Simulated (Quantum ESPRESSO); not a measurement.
**A short convergence ladder for BaZrO3 (Pm-3m, 5 atoms in the cell)**

```xyz
5
Lattice="4.2110 0.0000 0.0000 0.0000 4.2110 0.0000 0.0000 0.0000 4.2110" Properties=species:S:1:pos:R:3 pbc="T T T"
Ba     0.0000     0.0000     0.0000
Zr     2.1055     2.1055     2.1055
O      2.1055     0.0000     2.1055
O      0.0000     2.1055     2.1055
O      2.1055     2.1055     0.0000
```

Base method: PBE, PseudoDojo standard norm-conserving (PBE) pseudopotentials (plane waves; Quantum ESPRESSO).

Base settings: ecutwfc = 85 Ry; occupations = smearing; smearing = fermi-dirac; degauss = 0.0036749 Ry; potentials = {Ba: Ba.upf, Zr: Zr.upf, O: O.upf}; K_POINTS = automatic 3 3 3 0 0 0; conv_thr = 1e-09 Ry.

Core times come from one kind of shared machine, to one figure; runs under 30 s give none.

**Zone-centre phonons against the cutoff**

In this ladder: occupations = fixed; smearing = default; degauss = default; nbnd = 26; ph.x.tr2_ph = 1e-14; ph.x.fildyn = dyn.G; ph.x.epsil = true; dynmat.x.fildyn = dyn.G; dynmat.x.asr = crystal.

The mesh stays at the base's, so the ladder's end is converged at best in this setting alone.

Frequencies are those of the unrelaxed cell, without the LO-TO term of polar crystals.

Only quantities that move along the ladder and can be compared are tabulated.

```csv
ecutwfc,highest zone-centre frequency (cm⁻¹),lowest optical frequency (cm⁻¹),largest Born charge (mean of the diagonal) (e),mean ε∞,core time / last (rough)
42 Ry,403.6,-82.5,6.511,5.318,0.3
59 Ry,474.5,7.3,6.480,5.251,0.5
72 Ry,481.9,8.4,6.481,5.250,0.8
85 Ry,482.0,34.8,6.481,5.250,1
```

Coarsest ecutwfc that holds the lowest optical frequency within 10 cm⁻¹: not settled: the last two steps still differ by 26 cm⁻¹, over half the tolerance, so the ladder does not show it.

Coarsest ecutwfc that holds the largest Born charge (mean of the diagonal) within 0.01 e of the last step, with all finer ones: 59 Ry; the step before is off by 0.030 e.

Coarsest ecutwfc that holds the highest zone-centre frequency within 1 cm⁻¹ of the last step, with all finer ones: 72 Ry; the step before is off by 7.4 cm⁻¹.

On the base run: the starting cell has typed, rounded lattice constants, without a prior relaxation at this level. Its lattice was rescaled by up to half a per cent.
